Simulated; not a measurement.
Input and output of a self-consistent single point for LiCrS2 (P3m1, 4 atoms in the cell) (unnamed code).

Level of theory: LDA (PW92), default PAW files made with PBE (plane waves; the unnamed code).

```
LiCrS2
1.0
    3.48382     0.00000     0.00000
   -1.74191     3.01708     0.00000
    0.00000     0.00000     5.95347
Li Cr S
1 1 2
Direct
  0.00000   0.00000   0.50840
  0.00000   0.00000   0.00000
  0.66667   0.33333   0.77636
  0.33333   0.66667   0.22364
```
Moments meant for the start (each program seeds them in its own way; μB, in the order of the atoms Li Cr S S): 0.0 3.0 0.0 0.0.

Reference input (self-consistent single point, DFT, LDA (PW92), plane waves, default PAW files made with PBE): basis.ecutwfc = 420 eV; kpoints.mp_grid.grid = 8 8 4; hamiltonian.xc = lda; hamiltonian.pseudopotentials = {kind: paw} (the program's default PAW files); magnetization.spin_polarized = true; scf.occupations.method = fermi_dirac; scf.occupations.width = 0.02 eV. This run's input differs from it in these lines:

Unnamed-code input:
```diff
@@ -21,3 +21,3 @@
 scf:
-  occupations: { method: fermi_dirac, width: 0.02 }
+  occupations: { method: fermi_dirac, width: 0.1 }
 output:
```

Log, with long lists cut:

```
SCF iter   1: F=—  HF=-5267.979885 eV  |F-HF|=—  |Δ(HF+E_count)|=         —  Δρ=2.85e-2 (↑2.85e-2 ↓2.75e-2)  dr2=1.38e0  dr2_m=1.57e-1  M=2.929 μB ∫|m|=3.013 μB  β_m=0.30  ethr=3.10e-3  ⟨swp⟩=5.0  Hψ=6029  notcnv=0
Mixer restart at iter 1: flushing history
all-band conjugate gradients solve this SCF's bands
preconditioner: auto → Kerker (q_TF=auto, 2.400 Å⁻¹)
spin=Collinear: Kerker preconditioning applied to the charge; magnetization (m = ρ↑ − ρ↓) channel mixes plain (no charge-response kernel on spin).
   [... lines left out ...]
SCF iter  10: F=—  HF=-5267.597372 eV  |F-HF|=—  |Δ(HF+E_count)|=   1.31e-8  Δρ=6.39e-6 (↑6.39e-6 ↓3.66e-6)  dr2=1.04e-7  dr2_m=1.35e-9  M=2.976 μB ∫|m|=3.170 μB  β_m=0.97  ethr=4.51e-10  ⟨swp⟩=2.6  Hψ=2236  notcnv=0
SCF iter  11: F=-5267.597372 eV  HF=-5267.597372 eV  |F-HF|=2.41e-9  |Δ(HF+E_count)|=   1.50e-8  Δρ=1.22e-6 (↑1.22e-6 ↓6.90e-7)  dr2=3.25e-9  dr2_m=7.15e-11  M=2.976 μB ∫|m|=3.170 μB  ethr=3.45e-10  ⟨swp⟩=3.3  Hψ=3796  notcnv=0
SCF 1 converged in 11 iterations: F = -5267.597372 eV  dr2 = 3.25e-9
Magnetization: 2.9761 μB (15.9881 up, 13.0119 down)
Absolute magnetization: 3.1701 μB (∫|ρ↑−ρ↓|, with the PAW one-centre terms)
Spin contamination: 0.0565 ħ² per cell (⟨S²⟩ above its minimum at these occupations)
Per-site moments (μB): [0.0027, 2.6443, -0.0208, -0.0257]
Free energy (F): -5267.597372 eV
Internal energy: -5267.587138 eV  (E = F + TS)
E sigma→0 (E₀):  -5267.592255 eV
Entropy (-TS):   -0.010234 eV (-2.559 meV/atom)
Fermi energy:    8.131512 eV
--- Forces (eV/Å), atoms counted from 1 ---
  atom   1  Li     0.00000000     0.00000000    -0.11181430
  atom   2  Cr    -0.00000000     0.00000000     0.11969807
   [... lines left out ...]
  atom   4  S      0.00000000     0.00000000    -0.46392266
--- Stress (GPa, compression-positive) ---
       -5.785814      -0.000000       0.000000
       -0.000000      -5.785814      -0.000000
        0.000000      -0.000000      -5.929004
  P = ⅓ Tr σ = -5.8335 GPa (-58.335 kbar)
  The stress holds the Pulay correction. Without it, at fixed plane waves, as pw.x and ABINIT print it: P = -5.8757 GPa
```

The run converged in 11 iterations. Against the reference run the free energy is nearly the same (within 1 meV/atom), the pressure goes from -5.72 to -5.83 GPa, the largest force moves little (0.462 to 0.464 eV/Å) and the size of the net moment hardly changes (0.75 to 0.74 μB/atom).

The starting cell comes from a database of computed structures (which also holds hypothetical and non-ambient phases and stackings), without a prior relaxation at this level. Its lattice was rescaled by up to half a per cent. One atom was moved a little off its site on purpose. With one magnetic atom in the cell only a parallel order is possible. With a pressure of about -6 GPa the cell is away from its equilibrium volume at this level. The unnamed code's pressure includes its estimate of the finite-basis (Pulay) stress.
